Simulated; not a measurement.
Start from PtS2 in the CdI2 type structure (space group P-3m1, No. 164; a = 3.584 Å, c = 4.656 Å; layered, stacked along the Cartesian z axis).

The other end (x = 1) is PtP₂ (space group P-3m1, No. 164; a hypothetical phase, not in the database extracts checked): 14.50 Å³/atom, gap zero; this end may not be an ambient phase.

All numbers come from PBE-D3(BJ), no spin-orbit coupling.

P replaces a fraction x of S; each row is one arrangement (x, atoms in the cell, starting space group or random), fully relaxed.

One change was made to it. Results:

```json
[
 {"quantity": "shortest interatomic distance", "base": "2.395 Å", "after": "2.175 Å"},
 {"quantity": "deviation of the volume from the linear (Vegard-type) interpolation", "base": "–", "after": "+8.6 %"},
 {"quantity": "mixing energy (to 0.01 eV only: unlike meshes or grids) (against an end that may be hypothetical)", "base": "–", "after": "-0.02 eV/atom"}
]
```

**Question.** What was done to the base?
A) x(P) = 0.5, 6 atoms, P2_1/m
B) x(P) = 0.25, 6 atoms, P3m1
C) x(P) = 0.5, 6 atoms, P-3m1
D) x(P) = 0.25, 6 atoms, Pm

**Answer.** A, x(P) = 0.5, 6 atoms, P2_1/m. For comparison, the shortest interatomic distance in the other runs: x(P) = 0.25, 6 atoms, P3m1 gives 2.365 Å; x(P) = 0.25, 6 atoms, Pm gives 2.278 Å; x(P) = 0.5, 6 atoms, P-3m1 gives 2.400 Å.

Each cell is one ordered arrangement of few atoms, which overstates ordering effects compared with a random alloy. With Pt present, leaving out spin-orbit coupling can change the band edges. No phonon test of stability was made. All final runs are without spin polarisation. An odd electron count without spin: Pt2PS3. The zero or small gap of PtS2 can change with the level of theory.
